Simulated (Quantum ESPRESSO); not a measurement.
**Several settings converged on the (001) slab of LiF (cut from a parent of space group no. 225; 8 atoms in the cell)**

```yaml
crystal:
  lattice:
    - [2.85819, 0.00000, 0.00000]
    - [-2.85819, 2.85819, 0.00000]
    - [0.00000, 0.00000, 20.06311]
  atoms:
    - { symbol: F, position: [0.00000, 0.50000, 0.44963] }
    - { symbol: F, position: [0.00000, 0.00000, 0.34890] }
    - { symbol: F, position: [0.00000, 0.50000, 0.65110] }
    - { symbol: F, position: [0.00000, 0.00000, 0.55037] }
    - { symbol: Li, position: [0.00000, 0.00000, 0.44963] }
    - { symbol: Li, position: [0.00000, 0.50000, 0.34890] }
    - { symbol: Li, position: [0.00000, 0.00000, 0.65110] }
    - { symbol: Li, position: [0.00000, 0.50000, 0.55037] }
```

Base method: PBE, GBRV 1.5 ultrasoft (PBE) pseudopotentials (plane waves; Quantum ESPRESSO).

Base settings: ecutwfc = 40 Ry; ecutrho = 200 Ry; occupations = smearing; smearing = fermi-dirac; degauss = 0.0036749 Ry; mixing_mode = local-TF; potentials = {F: f_pbe_v1.4.uspp.F.UPF, Li: li_pbe_v1.4.uspp.F.UPF}; K_POINTS = automatic 5 5 1 0 0 0; conv_thr = 1e-08 Ry; mixing_beta = 0.3.

The count of work is k-points × plane waves × bands × iterations; it is no time. Core times come from one kind of shared machine, to one figure; runs under 30 s give none.

**The vacuum**

The mesh stays at the base's, so the ladder's end is converged at best in this setting alone.

Only quantities that move along the ladder and can be compared are tabulated.

| vacuum between outermost atoms (Å) | free energy less the last step's (meV/atom) | largest difference of a force vector from the last step's (eV/Å) | gap on the mesh (eV) | count of work / last |
|---|---|---|---|---|
| 3.0 | -10.73 | 0.129 | 7.344 | 0.15 |
| 5.0 | -0.29 | 0.009 | 6.100 | 0.20 |
| 14.0 | 0.01 | 0.001 | 6.398 | 0.42 |
| 30.0 | 0.00 | 0.000 | 6.438 | 1.0 |

Smallest vacuum between outermost atoms (Å) that holds the forces within 0.01 eV/Å of the last step, with all finer ones: 5.0, at 0.20 of the last step's count of work; the step before is off by 0.13 eV/Å.

Smallest vacuum between outermost atoms (Å) that holds the gap on the mesh within 0.05 eV: not settled: the last two steps still differ by 0.040 eV, over half the tolerance, so the ladder does not show it.

Smallest vacuum between outermost atoms (Å) that holds the free energy within 0.5 meV/atom of the last step, with all finer ones: 5.0, at 0.20 of the last step's count of work; the step before is off by 11 meV/atom.

**The plane-wave cutoff**

Moved along: ecutrho.

The mesh stays at the base's, so the ladder's end is converged at best in this setting alone.

Only quantities that move along the ladder and can be compared are tabulated.

```tsv
ecutwfc	free energy less the last step's (meV/atom)	largest difference of a force vector from the last step's (eV/Å)	gap on the mesh (eV)	count of work / last
20 Ry	2562.68	0.208	5.598	0.13
28 Ry	227.86	0.013	6.192	0.19
40 Ry	2.10	0.002	6.398	0.30
80 Ry	0.00	0.000	6.428	1.0
```

Coarsest ecutwfc that holds the free energy within 5 meV/atom of the last step, with all finer ones: 40 Ry, at 0.30 of the last step's count of work; the step before is off by 230 meV/atom.

Coarsest ecutwfc that holds the forces within 0.005 eV/Å of the last step, with all finer ones: 40 Ry, at 0.30 of the last step's count of work; the step before is off by 0.013 eV/Å.

Coarsest ecutwfc that holds the gap on the mesh within 0.05 eV: not settled: the last two steps still differ by 0.029 eV, over half the tolerance, so the ladder does not show it.

**The depth of the relaxed slab**

On the (001) slab of LiF (cut from a parent of space group no. 225; 4 atoms in the cell), and deeper slabs.

In this ladder: calculation = relax; tprnfor = default; tstress = default; forc_conv_thr = 0.00078 Ry/bohr.

The mesh stays at the base's, so the ladder's end is converged at best in this setting alone.

Only quantities that move along the ladder and can be compared are tabulated.

| atoms | gap on the mesh (eV) | relaxation steps | core time / last (rough) |
|---|---|---|---|
| 4 | 6.741 | 8 | 0.03 |
| 16 | 6.790 | 20 | 0.7 |
| 20 | 6.790 | 21 | 1 |

Smallest size that holds the gap on the mesh within 0.02 eV of the last step, with all finer ones: 16; the step before is off by 0.049 eV.

On the base run: the starting cell has typed, rounded lattice constants, without a prior relaxation at this level. The slab is cut from that crystal, and its faces are unrelaxed. Its lattice was rescaled by up to half a per cent. Spin polarisation is off, which suits this closed-shell, non-polar surface; a gap of a slab can lie between surface states.
